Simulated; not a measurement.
## Effect of tensor shear ε_xy = +1.06 % on CsPbBr3

The reference is CsPbBr3 in the cubic perovskite structure (space group Pm-3m, No. 221; a = 6.003 Å). Axes: x, y, z lie along the cube axes.

It is then changed as follows: a pure shear with ε_xy = ε_yx = 0.0106, atoms relaxed at fixed cell.

Level of theory: DFT with PBE, PAW potentials and a 420 eV plane-wave cutoff, scalar-relativistic without spin-orbit coupling, earlier PAW set. Settings: 6×6×6 k-points, 0.05 eV Fermi–Dirac smearing.

| quantity | base | changed | shift |
|---|---|---|---|
| space group | Pm-3m (No. 221) | Cmmm (No. 65) | – |
| shortest interatomic distance | 3.001 Å | 3.001 Å | 0.000 Å |
| energy relative to the base (free energy F) | 0 meV/atom | +0.3 meV/atom | +0.3 meV/atom |
| pressure (mean of the normal stresses, compression positive) | 0.00 GPa | 0.00 GPa | 0.00 GPa |
| band gap | 1.79 eV | 1.76 eV | -0.03 eV |
| gap character | – | direct at T | – |
| valley order (the lowest conduction-band minima on the path, energy above the VBM, named in the base's zone) | R along ⟨111⟩ 1.79 eV | R along [111] 1.76 eV; M along [101] 2.27 eV | – |
| stress (xx, yy, zz, yz, xz, xy; compression positive) | – | (0.00, 0.00, 0.00, 0.00, 0.00, -0.09) GPa | – |

Final structure:

```yaml
crystal:
  lattice:
    - [6.00277, 0.06363, 0.00000]
    - [0.06363, 6.00277, 0.00000]
    - [0.00000, 0.00000, 6.00277]
  atoms:
    - { symbol: Cs, position: [0.00000, 0.00000, 0.00000] }
    - { symbol: Pb, position: [0.50000, 0.50000, 0.50000] }
    - { symbol: Br, position: [0.00000, 0.50000, 0.50000] }
    - { symbol: Br, position: [0.50000, 0.50000, 0.00000] }
    - { symbol: Br, position: [0.50000, 0.00000, 0.50000] }
```

Cost of the whole job for the changed cell (relaxation, final SCF and bands): about 2.3 core-minutes (a rough figure).

Spin-orbit coupling, missing from the scalar runs, can matter with Pb. The cells carry an imposed strain or load. Whether these cells are dynamically stable was not tested. Many cubic perovskites are stable only at high temperature; tilts and polar distortions were not tested. This is not the structure that CsPbBr3 has at room temperature and ambient pressure. Labels are those of the standard path for the cell's own space group.
